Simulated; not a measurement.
A self-consistent single point of Cd (P6_3/mmc, 2 atoms in the cell) with the unnamed code.

Method of the run: PBEsol, PAW files made with PBE (plane waves; the unnamed code).

```
CELL_PARAMETERS angstrom
      1.50192    -2.60140     0.00000
      1.50192     2.60140     0.00000
      0.00000     0.00000     5.66496
ATOMIC_POSITIONS crystal
  Cd 0.33333 0.66667 0.25000
  Cd 0.66667 0.33333 0.75000
```

Reference input (self-consistent single point, DFT, PBE, plane waves, PAW files): kpoints.mp_grid.grid = 13 13 6; hamiltonian.xc = pbe; hamiltonian.pseudopotentials = {kind: paw} (an earlier, softer set of the program's PAW files); scf.occupations.method = gaussian; scf.occupations.width = 0.1 eV. This run's input differs from it in these lines:

Unnamed-code input:
```diff
@@ -12,3 +12,3 @@
 hamiltonian:
-  xc: pbe
+  xc: pbesol
   pseudopotentials: { paw: { folder: ./paw }, kind: paw }
```

The program printed (abridged):

```
SCF iter   1: F=—  HF=-16368.423141 eV  |F-HF|=—  |Δ(HF+E_count)|=         —  Δρ=3.31e-2  dr2=5.86e-1  ethr=3.10e-3  ⟨swp⟩=4.9  Hψ=7412  notcnv=0
all-band conjugate gradients solve this SCF's bands
preconditioner: auto → Kerker (q_TF=auto, 2.683 Å⁻¹)
SCF iter   2: F=—  HF=-16368.290741 eV  |F-HF|=—  |Δ(HF+E_count)|=   1.32e-1  Δρ=1.63e-2  dr2=1.49e-1  ethr=1.46e-3  ⟨swp⟩=2.5  Hψ=3400  notcnv=0  defer=5
   [... lines left out ...]
SCF iter   4: F=—  HF=-16368.246675 eV  |F-HF|=—  |Δ(HF+E_count)|=   2.36e-3  Δρ=1.67e-3  dr2=7.17e-4  ethr=4.10e-5  ⟨swp⟩=2.3  Hψ=3381  notcnv=0  defer=5
SCF iter   5: F=—  HF=-16368.246849 eV  |F-HF|=—  |Δ(HF+E_count)|=   1.74e-4  Δρ=2.37e-4  dr2=2.29e-5  ethr=1.79e-6  ⟨swp⟩=2.1  Hψ=3707  notcnv=0  defer=5
SCF iter   6: F=—  HF=-16368.246899 eV  |F-HF|=—  |Δ(HF+E_count)|=   5.07e-5  Δρ=5.39e-5  dr2=1.46e-6  ethr=5.72e-8  ⟨swp⟩=1.3  Hψ=2057  notcnv=0  defer=5
SCF iter   7: F=-16368.246900 eV  HF=-16368.246900 eV  |F-HF|=3.72e-9  |Δ(HF+E_count)|=   2.13e-7  Δρ=1.07e-5  dr2=4.91e-8  ethr=2.50e-10  ⟨swp⟩=3.3  Hψ=7253  notcnv=0
SCF 1 converged in 7 iterations: F = -16368.246900 eV  dr2 = 4.91e-8
Free energy (F): -16368.246900 eV
Internal energy: -16368.243704 eV  (E = F + TS)
E sigma→0 (E₀):  -16368.245302 eV
Entropy (-TS):   -0.003196 eV (-1.598 meV/atom)
Fermi energy:    14.048955 eV
--- Forces (eV/Å), atoms counted from 1 ---
  atom   1  Cd     0.00000000     0.00000000     0.00000000
  atom   2  Cd     0.00000000    -0.00000000     0.00000000
--- Stress (GPa, compression-positive) ---
       -2.989300      -0.000000       0.000000
        0.000000      -2.989300       0.000000
        0.000000       0.000000      -2.622494
  P = ⅓ Tr σ = -2.8670 GPa (-28.670 kbar)
  The stress holds the Pulay correction. Without it, at fixed plane waves, as pw.x and ABINIT print it: P = -2.8893 GPa
```

The run converged in 7 iterations. Against the reference run the pressure goes from 1.36 to -2.87 GPa.

The starting cell has typed, rounded lattice constants, without a prior relaxation at this level. Its lattice was rescaled by a random factor within 2.5 % of one. The unnamed code's pressure includes its estimate of the finite-basis (Pulay) stress.
